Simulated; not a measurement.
The parent structure is Ir in the fcc (Cu type) structure (space group Fm-3m, No. 225; a = 3.872 Å; relaxed with 0.1 eV smearing). Axes: x, y, z lie along the cube axes.

The values are results of PBE (plane waves to 420 eV, PAW, no SOC), not measurements.

Perturbation: uniaxial strain ε_xx = +5.96 %, all other strain components held at zero, atoms relaxed at fixed cell.

### Question
How does this affect the stress?

### Answer
The stress (xx, yy, zz, yz, xz, xy; compression positive) comes out as (-28.2, -10.7, -10.7, 0.0, 0.0, 0.0) GPa.

### Question
What happens to the energy relative to the base?

### Answer
The energy grows by 82 meV/atom.

Whether these cells are dynamically stable was not tested. All final runs are without spin polarisation.

The program is a first-principles code.
